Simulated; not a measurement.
**BaF2, alloy series**

The parent structure is BaF$_{2}$ in the fluorite structure (space group Fm-3m, No. 225; a = 6.137 Å).

The other end (x = 1) is CaF₂ in the fluorite structure (space group Fm-3m, No. 225): 13.27 Å³/atom, gap 7.25 eV.

Ca replaces a fraction x of Ba; each row is one arrangement (x, atoms in the cell, starting space group or random), fully relaxed.

Levels (PAW): PBEsol (420 eV, without spin-orbit coupling); r2SCAN (500 eV, no SOC); HSE06 (420 eV, spin-orbit coupling left out).

Band gaps by level, all at the geometries relaxed with PBEsol:

```
case                           PBEsol   r2SCAN    HSE06
----------------------------  -------  -------  -------
base                          6.83 eV  7.53 eV  8.89 eV
x(Ca) = 0.5, 6 atoms, R-3m    6.53 eV      [?]  8.67 eV
x(Ca) = 0.5, 6 atoms, P4/mmm  6.23 eV      [?]  8.29 eV
```

Task: Complete the table.

Result: 
- x(Ca) = 0.5, 6 atoms, R-3m, r2SCAN: 7.30 eV
- x(Ca) = 0.5, 6 atoms, P4/mmm, r2SCAN: 6.87 eV

Single points use the geometry relaxed with PBEsol. The hybrid gap comes from the SCF mesh plus the semilocal run's edge points and a few special points and is an upper bound. These are small ordered cells, not random alloys; other orderings at the same x differ. No phonon test of stability was made.
